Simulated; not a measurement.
Consider a periodic stack without vacuum, C49 TiSi2 (0 1 0) on Si0.5Ge0.5, ordered in pairs of (001) planes (0 0 1), P on 2 of 4 substrate sites at each interface (film strained to the substrate, started from cuts of the bulks and a machine-learned relaxation; slabs P4Ge20Si16 and Ti20Si40, which can lie off the formulas): substrate slab P4Ge20Si16, film Ti20Si40, surface cells [[-2, -2], [2, 0]] and [[2, -1], [1, 2]], film strained by -1.0 and -0.2 %, outermost planes Ge/Ge and Si/Si as cut, which need not be the usual terminations and can put a slab off its formula. Its start:

```
CELL_PARAMETERS angstrom
      7.91567     0.00000     0.00736
      0.00000     7.92656    -0.01633
     -2.61209    -2.04180    28.06692
ATOMIC_POSITIONS crystal
  P  0.49235 0.09333 0.03126
  Ge 0.45395 0.60855 0.03015
  Ge 0.98807 0.93295 0.03688
  P  0.97080 0.41097 0.02664
  Ge 0.27162 0.00523 0.08019
  Ge 0.23837 0.51181 0.07969
  Ge 0.73899 0.02441 0.08032
  Ge 0.73085 0.52891 0.08088
  Ge 0.55201 0.05827 0.22904
  Ge 0.55364 0.55340 0.22983
  Ge 0.05439 0.05796 0.22907
  Ge 0.05203 0.55439 0.22845
  Ge 0.32188 0.06914 0.28278
  Ge 0.31831 0.56942 0.28236
  Ge 0.81997 0.06771 0.28208
  Ge 0.82278 0.57060 0.28279
  Ge 0.60051 0.10984 0.42946
  Ge 0.62096 0.60929 0.43446
  Ge 0.12577 0.11184 0.43211
  Ge 0.11901 0.60368 0.42696
  P  0.38050 0.20461 0.47832
  Ge 0.38198 0.61536 0.48674
  Ge 0.86796 0.11105 0.48477
  P  0.90532 0.60843 0.48028
  Si 0.26868 0.77487 0.13294
  Si 0.26897 0.27381 0.12945
  Si 0.76415 0.78825 0.13228
  Si 0.76694 0.28879 0.13045
  Si 0.53343 0.29392 0.17751
  Si 0.53260 0.79111 0.18006
  Si 0.03481 0.29138 0.17695
  Si 0.03135 0.79505 0.17891
  Si 0.33893 0.83168 0.33351
  Si 0.33900 0.33387 0.33305
  Si 0.83774 0.83478 0.33402
  Si 0.83614 0.33108 0.33267
  Si 0.60385 0.34933 0.38055
  Si 0.60236 0.84168 0.38148
  Si 0.10156 0.33905 0.37900
  Si 0.10529 0.84930 0.38064
  Ti 0.08979 0.46782 0.94843
  Ti 0.54201 0.68936 0.94688
  Ti 0.29690 0.08711 0.94916
  Ti 0.91248 0.87810 0.94503
  Ti 0.72931 0.29396 0.95002
  Ti 0.75530 0.53959 0.80295
  Ti 0.16214 0.73872 0.80587
  Ti 0.94997 0.14802 0.80440
  Ti 0.55211 0.94984 0.80548
  Ti 0.35635 0.34663 0.80706
  Si 0.04931 0.43828 0.78333
  Si 0.45275 0.63873 0.78351
  Si 0.24470 0.04073 0.78612
  Si 0.85080 0.83768 0.78622
  Si 0.64213 0.24004 0.78274
  Si 0.82880 0.61365 0.98669
  Si 0.22490 0.76613 0.95827
  Si 0.02303 0.16927 0.98381
  Si 0.61307 0.00020 0.96221
  Si 0.41393 0.39450 0.95884
  Si 0.88532 0.36394 0.87600
  Si 0.29201 0.56416 0.88258
  Si 0.08867 0.96241 0.87531
  Si 0.69018 0.76317 0.87267
  Si 0.49056 0.16340 0.88159
  Si 0.98825 0.65951 0.87655
  Si 0.38780 0.86256 0.87995
  Si 0.18385 0.25944 0.87681
  Si 0.78692 0.06311 0.87745
  Si 0.58766 0.46068 0.87839
  Ti 0.82368 0.31140 0.70561
  Ti 0.22224 0.51966 0.70754
  Ti 0.02352 0.92059 0.70903
  Ti 0.61696 0.72268 0.70619
  Ti 0.42566 0.11919 0.70548
  Ti 0.89301 0.58531 0.56662
  Ti 0.26384 0.77008 0.56318
  Ti 0.09329 0.17269 0.56423
  Ti 0.70958 0.97097 0.56335
  Ti 0.46213 0.37763 0.55783
  Si 0.77453 0.28801 0.55523
  Si 0.15319 0.45836 0.52565
  Si 0.97453 0.86167 0.52363
  Si 0.58388 0.67776 0.56598
  Si 0.39286 0.04693 0.54214
  Si 0.92481 0.62306 0.72738
  Si 0.32811 0.82736 0.72892
  Si 0.13515 0.22415 0.72763
  Si 0.72996 0.02152 0.72899
  Si 0.52985 0.42489 0.72528
  Si 0.00582 0.39421 0.63399
  Si 0.40248 0.59433 0.63260
  Si 0.20449 0.99431 0.63530
  Si 0.80792 0.79888 0.63678
  Si 0.60197 0.19623 0.62863
  Si 0.70372 0.49762 0.63646
  Si 0.10641 0.69892 0.63705
  Si 0.90790 0.09897 0.63430
  Si 0.50350 0.90069 0.63175
  Si 0.30755 0.30057 0.63404
```

The start was prepared with a machine-learned potential, and the result is one local minimum, with the in-plane cell held and forces under 0.04 eV/Å; the film can end far from its bulk form.

All values below come from PBE (plane waves to 420 eV, PAW). No spin–orbit coupling; the runs are not spin-polarised; PBE gaps are too small against experiment. Its k-point mesh 4×4×1, Fermi–Dirac width 0.05 eV.

Question: Predict the relaxed interface.

Answer: The interface area is 62.7 Å² and the period is 28.30 Å. The heights between the nearest atoms of the two slabs at the two interfaces comes out as 1.27 and 0.76 Å and the Ge–Si contacts across the interfaces within 1.22 times the sum of covalent radii comes out as 7, mean 2.54 Å. The Ge–Ti contacts across the interfaces within 1.22 times the sum of covalent radii comes out as 6, mean 2.93 Å. The P–Ti contacts across the interfaces within 1.22 times the sum of covalent radii is 5, mean 2.66 Å and the P–Si contacts across the interfaces within 1.22 times the sum of covalent radii is 5, mean 2.29 Å.
